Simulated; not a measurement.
# Input and output of a self-consistent single point for CsLiMnS2 (Imm2, 5 atoms in the cell) (unnamed code)

Level of theory: PBEsol, default PAW files made with PBE (plane waves; the unnamed code).

The input file:

Unnamed-code input:
```yaml
# CsLiMnS2
crystal:
  lattice:
    - [-2.08810600, 2.08810600, 7.08774500]
    - [2.08810600, -2.08810600, 7.08774500]
    - [2.08810600, 2.08810600, -7.08774500]
  atoms:
    - { symbol: Cs, position: [0.00352700, 0.00352700, 0.00000000] }
    - { symbol: Li, position: [0.25000000, 0.75000000, 0.50000000] }
    - { symbol: Mn, position: [0.75000000, 0.25000000, 0.50000000], spin: 4.0 }
    - { symbol: S, position: [0.65884000, 0.65884000, 0.00000000] }
    - { symbol: S, position: [0.34116000, 0.34116000, 0.00000000] }
basis:
  ecutwfc: 420.0
kpoints:
  mp_grid: { grid: [5, 5, 5] }
hamiltonian:
  xc: pbesol
  pseudopotentials: { kind: paw }
magnetization:
  spin_polarized: true
scf:
  occupations: { method: fermi_dirac, width: 0.01 }
output:
  forces: true
  eigenvalues: true
  stress: true
```

Output, abridged:

```
WARN dft: RAYON_NUM_THREADS=1 ignored (pool sized by the plan → 1); use --threads N
basis.fft_grid_basis auto: the FFT boxes are laid along the combinations [[1, 0, 1], [0, 1, 1], [0, 0, 1]] of the cell's own vectors, 4.176, 4.176 and 7.678 Å …
Pseudopotentials: kind: paw
Pseudopotential: Cs, paw, valence charge 9
Pseudopotential: Li, paw, valence charge 3
Pseudopotential: Mn, paw, valence charge 15
Pseudopotential: S, paw, valence charge 6
Crystal: 5 atoms, lattice volume = 123.616 Å³
Basis set: ecut = 420 eV, 2419 PW (Γ), FFT grids on a1+a3, a2+a3, a3, exchange–correlation on 60×60×108 points (8 copies of the dense FFT grid, shifted against one another)
Bands: 27, of which v1, the nominal top of the filled ones, is band 20 counted from 1 (19 counted from 0)
Symmetry: 4 space group operations
Space group: Imm2 (ITA 44), of the structure as read, at distance tolerance 5.0e-5 Å
Magnetic group: BNS 44.229 (UNI 327), of the structure as read, at distance tolerance 5.0e-5 Å
k-points: 27 of 125 (time reversal used)
PAW frozen core: Cs, regenerated for the run's functional, and the local potential with it
PAW frozen core: Mn, regenerated for the run's functional, and the local potential with it
PAW frozen core: S, regenerated for the run's functional, and the local potential with it
Initial density: superposition of atomic densities (chi_scale 0.1, normalization cell, long waves kept (reshape's long-wave potential 0.05 eV rms))
Starting moments: Σ|m| = 4 μB on 1 of 5 sites
Initial wavefunctions: pseudopotential atomic-orbital guess
Eigensolver: davidson
Functional: x = pbesol(κ = 0.804, μ = 0.12345679012345678), c = pbesol(β = 0.046)
iter 1 solved again at ethr=2.78e-3 eV; its pass at ethr=3.10e-3 eV (dr2=1.08e0 eV) is discarded
SCF iter   1: F=—  HF=-11432.300915 eV  |F-HF|=—  |Δ(HF+E_count)|=         —  Δρ=3.69e-2 (↑3.69e-2 ↓1.83e-2)  dr2=1.09e0  dr2_m=6.93e-1  M=5.000 μB ∫|m|=5.000 μB  β_m=0.30  ethr=2.78e-3  ⟨swp⟩=1.0  Hψ=8768  notcnv=0
Mixer restart at iter 1: flushing history
all-band conjugate gradients solve this SCF's bands
preconditioner: auto → Resta (q_TF=auto, 2.251 Å⁻¹)
spin=Collinear: Resta preconditioning applied to the charge; magnetization (m = ρ↑ − ρ↓) channel mixes plain (no charge-response kernel on spin).
SCF iter   2: F=—  HF=-11432.354361 eV  |F-HF|=—  |Δ(HF+E_count)|=   5.34e-2  Δρ=2.05e-2 (↑2.05e-2 ↓1.39e-2)  dr2=4.41e-1  dr2_m=2.65e-1  M=5.000 μB ∫|m|=5.000 μB  β_m=0.51  ethr=2.78e-3  ⟨swp⟩=2.0  Hψ=2029  notcnv=0
SCF iter   3: F=—  HF=-11432.429790 eV  |F-HF|=—  |Δ(HF+E_count)|=   7.54e-2  Δρ=5.87e-3 (↑5.87e-3 ↓3.17e-3)  dr2=7.78e-2  dr2_m=1.01e-2  M=5.000 μB ∫|m|=5.001 μB  β_m=0.54  ethr=1.13e-3  ⟨swp⟩=2.4  Hψ=2789  notcnv=0  defer=124
SCF iter   4: F=—  HF=-11432.454470 eV  |F-HF|=—  |Δ(HF+E_count)|=         —  Δρ=1.78e-3 (↑1.78e-3 ↓1.68e-3)  dr2=9.24e-3  dr2_m=1.88e-3  M=5.000 μB ∫|m|=5.002 μB  β_m=0.54  ethr=2.00e-4  ⟨swp⟩=2.9  Hψ=2565  notcnv=0  defer=124
Mixer restart at iter 4: flushing history
SCF iter   5: F=—  HF=-11432.456226 eV  |F-HF|=—  |Δ(HF+E_count)|=   1.76e-3  Δρ=1.09e-3 (↑9.15e-4 ↓1.09e-3)  dr2=4.17e-3  dr2_m=5.53e-4  M=5.000 μB ∫|m|=5.002 μB  β_m=0.77  ethr=2.37e-5  ⟨swp⟩=2.0  Hψ=1777  notcnv=0  defer=126
SCF iter   6: F=—  HF=-11432.458350 eV  |F-HF|=—  |Δ(HF+E_count)|=   2.12e-3  Δρ=8.28e-4 (↑8.28e-4 ↓3.13e-4)  dr2=1.15e-3  dr2_m=8.70e-5  M=5.000 μB ∫|m|=5.002 μB  β_m=0.60  ethr=1.07e-5  ⟨swp⟩=2.4  Hψ=2416  notcnv=0  defer=126
SCF iter   7: F=—  HF=-11432.458130 eV  |F-HF|=—  |Δ(HF+E_count)|=   2.19e-4  Δρ=1.25e-4 (↑7.84e-5 ↓1.25e-4)  dr2=3.76e-5  dr2_m=4.26e-6  M=5.000 μB ∫|m|=5.002 μB  β_m=0.80  ethr=2.94e-6  ⟨swp⟩=2.0  Hψ=2746  notcnv=0  defer=126
SCF iter   8: F=—  HF=-11432.458177 eV  |F-HF|=—  |Δ(HF+E_count)|=   4.70e-5  Δρ=5.29e-5 (↑5.29e-5 ↓2.03e-5)  dr2=5.56e-6  dr2_m=4.37e-7  M=5.000 μB ∫|m|=5.002 μB  β_m=0.89  ethr=9.65e-8  ⟨swp⟩=2.0  Hψ=2156  notcnv=0  defer=126
SCF iter   9: F=—  HF=-11432.458179 eV  |F-HF|=—  |Δ(HF+E_count)|=   2.09e-6  Δρ=9.56e-6 (↑9.07e-6 ↓9.56e-6)  dr2=4.17e-7  dr2_m=3.58e-9  M=5.000 μB ∫|m|=5.002 μB  β_m=0.94  ethr=1.43e-8  ⟨swp⟩=2.1  Hψ=2058  notcnv=0  defer=126
SCF iter  10: F=—  HF=-11432.458180 eV  |F-HF|=—  |Δ(HF+E_count)|=   1.52e-7  Δρ=2.50e-6 (↑2.50e-6 ↓1.62e-6)  dr2=2.03e-8  dr2_m=4.57e-10  M=5.000 μB ∫|m|=5.002 μB  β_m=0.97  ethr=1.07e-9  ⟨swp⟩=2.6  Hψ=2387  notcnv=0  defer=126
SCF iter  11: F=-11432.458180 eV  HF=-11432.458180 eV  |F-HF|=4.15e-9  |Δ(HF+E_count)|=   1.35e-8  Δρ=9.43e-7 (↑9.43e-7 ↓9.10e-7)  dr2=5.47e-9  dr2_m=1.73e-11  M=5.000 μB ∫|m|=5.002 μB  ethr=5.20e-11  ⟨swp⟩=7.9  Hψ=6294  notcnv=0
SCF 1 converged in 11 iterations: F = -11432.458180 eV  dr2 = 5.47e-9
SCF converged after 11 iterations
Magnetization: 5.0000 μB (22.0000 up, 17.0000 down)
Absolute magnetization: 5.0024 μB (∫|ρ↑−ρ↓|, with the PAW one-centre terms)
Spin contamination: 0.0138 ħ² per cell (⟨S²⟩ above its minimum at these occupations)
Per-site moments (μB) at R_I (Å): [(0.01834425747575345, 1.519410737991804), (0.0038637032494014995, 1.0129428530977131), (4.082604959395924, 1.0129428530977131), (0.10269414526891361, 1.0129428530977131), (0.10506551301443603, 1.0129428530977134)]
Free energy (F): -11432.458180 eV
Harris-Foulkes:  -11432.458180 eV  (|F-HF|=4.15e-9)
Internal energy: -11432.458180 eV  (E = F + TS)
E sigma→0 (E₀):  -11432.458180 eV
Fermi energy:    6.316809 eV
--- Per-component energies (eV) ---
  E_band       = -490.435350
  E_kinetic    = 677.339453
  E_local      = -3925.521193  (includes V_loc(G=0)·N_el)
  E_nonlocal   = 307.296288
  E_hartree    = 1628.576720
  E_xc         = -486.656962
  E_vxc        = -457.408781  (∫ρ·V_xc dr)
  E_paw        = -7447.513313  (= ΣΔE_a)
  E_vpaw       = -349.299822  (= ΣTr[D̂ρ^β])
  E_aug_tail   = 0.000006  (compensation charges beyond the density's cutoff)
  E_ewald      = -2186.416887
  E_core_change = 0.437709  (= ΣΔE_core)
  E_smearing   = -0.000000  (= −TS)
  E_closure    = 0.000000  (closes the sum)
  Σ components = -11432.458180   (vs F -11432.458180, Δ=0.00e0)
--- Forces (eV/Å), atoms counted from 1 ---
  atom   1  Cs    -0.00000000     0.00000000    -0.06651874
  atom   2  Li     0.00000000     0.00000000     0.02972108
  atom   3  Mn     0.00000000     0.00000000     0.04875192
  atom   4  S      0.00000000     0.00000000     0.18625129
  atom   5  S     -0.00000000     0.00000000    -0.19820784
  max |Σ_I F_I| component: 2.29e-6 eV/Å
--- Stress (GPa, compression-positive) ---
       -2.231478      -0.000000      -0.000000
       -0.000000      -2.278241      -0.000000
       -0.000000      -0.000000      -2.081662
  P = ⅓ Tr σ = -2.1971 GPa (-21.971 kbar)
  The stress holds the Pulay correction. Without it, at fixed plane waves, as pw.x and ABINIT print it: P = -2.2065 GPa
--- Band table (eV; the first three rows and the last of 54) ---
  k-point 0 ↑: bands = ["-75.1370", "-44.0776", "-43.9792", "-43.9760", "-38.6434", "-15.9267", "-6.6472", "-6.1446", "-2.6800", "-2.4140", "-2.4127", "1.7678", "1.9856", "2.0127", "2.4124", "3.3909", "3.3965", "3.4331", "3.8351", "5.8470", [...]
  k-point 1 ↑: bands = ["-75.1370", "-44.0775", "-43.9795", "-43.9763", "-38.6432", "-15.8828", "-6.4879", "-6.0918", "-2.7188", "-2.6649", "-2.6383", "1.5351", "2.0675", "2.2202", "2.4725", "2.5361", "3.3568", "3.6289", "4.0218", "5.0349", [...]
  k-point 2 ↑: bands = ["-75.1369", "-44.0774", "-43.9800", "-43.9768", "-38.6429", "-15.8131", "-6.1557", "-6.0440", "-3.0335", "-3.0184", "-2.6326", "1.1833", "1.8044", "2.1433", "2.7992", "3.0096", "3.3011", "3.3497", "3.7589", "3.9582", [...]
  k-point 26 ↓: bands = ["-70.6102", "-39.5988", "-39.5447", "-39.5419", "-38.6469", "-15.8952", "-6.3782", "-5.9226", "-2.6549", "-2.6343", "-2.3681", "2.3695", "2.8479", "3.1667", "3.4421", "3.9294", "3.9847", "7.2745", "7.2848", "7.6351", [...]
```

The run converged in 11 iterations.

The starting cell comes from a database of computed structures (which also holds hypothetical and non-ambient phases and stackings), without a prior relaxation at this level. Its lattice was rescaled by up to half a per cent. The Cs atom was moved a little off its site on purpose, which lowers the space group from I-4m2 (no. 119) to Imm2. With one magnetic atom in the cell only a parallel order is possible. The unnamed code's pressure includes its estimate of the finite-basis (Pulay) stress. Another mesh or the band path of this cell gives a smaller band gap than this run's k-points do, so a gap read from these levels is not converged in the mesh.
